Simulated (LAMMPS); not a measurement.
An MD run on a melt made from Al (fcc), 864 atoms, at 1310 K and 0 GPa, brought to that temperature within a few picoseconds.

Model: classical MD, pair style meam, file MoCoNiVFeAlCr_2nn.meam (LAMMPS).

```yaml
state_found: liquid
density: 2.2592 ± 0.0009 g/cm³
volume_per_atom: 19.832 ± 0.008 Å³
enthalpy_per_atom: -2.8580 ± 0.0004 eV
first peak of g(r): 2.74 Å, height 2.5
coordination_number: 11.4 (counted to 3.78 Å)
most common Al-Al-Al angle: in the 3° bin centred on 55.5° (mean of all 96°)
self-diffusion coefficient of Al (not corrected for cell size; error set to 5 % at least): (1.06 ± 0.05) × 10^-4 cm²/s
shear viscosity (Green-Kubo): 0.93 ± 0.09 mPa s
mean_frequency_of_the_velocity_spectrum: 4.9 THz
cost: about 17 core-minutes (a rough figure)
```

Potential: file MoCoNiVFeAlCr_2nn.meam of the LAMMPS distribution; its header cites Wang, J., Kwon, H., Kim, H.S. et al. A neural network model for high entropy alloy design. npj Comput Mater 9, 60 (2023).

States go by the mean squared displacement: a species diffuses where it passes 1.5 Å², still rises and gives D over 1e-6 cm²/s; a crystal has left its structure where atoms lie 0.35 Å off their sites on average or a cubic box changes its shape by 3 %.

The ± values are statistical; the model's systematic error is not in them.

```
angle (°)  probability per degree, Al-Al-Al
---------  --------------------------------
34.50                                0.0000
37.50                                0.0002
40.50                                0.0014
43.50                                0.0044
46.50                                0.0084
49.50                                0.0112
52.50                                0.0137
55.50                                0.0140
58.50                                0.0132
61.50                                0.0119
64.50                                0.0105
67.50                                0.0088
70.50                                0.0080
73.50                                0.0075
76.50                                0.0072
79.50                                0.0073
82.50                                0.0076
85.50                                0.0077
88.50                                0.0083
91.50                                0.0086
94.50                                0.0092
97.50                                0.0094
100.5                                0.0097
103.5                                0.0098
106.5                                0.0097
109.5                                0.0096
112.5                                0.0094
115.5                                0.0088
118.5                                0.0086
121.5                                0.0081
124.5                                0.0076
127.5                                0.0073
130.5                                0.0070
133.5                                0.0066
136.5                                0.0063
139.5                                0.0060
142.5                                0.0056
145.5                                0.0055
148.5                                0.0050
151.5                                0.0045
154.5                                0.0041
157.5                                0.0038
160.5                                0.0032
163.5                                0.0027
166.5                                0.0023
169.5                                0.0018
172.5                                0.0012
175.5                                0.0008
178.5                                0.0003
```
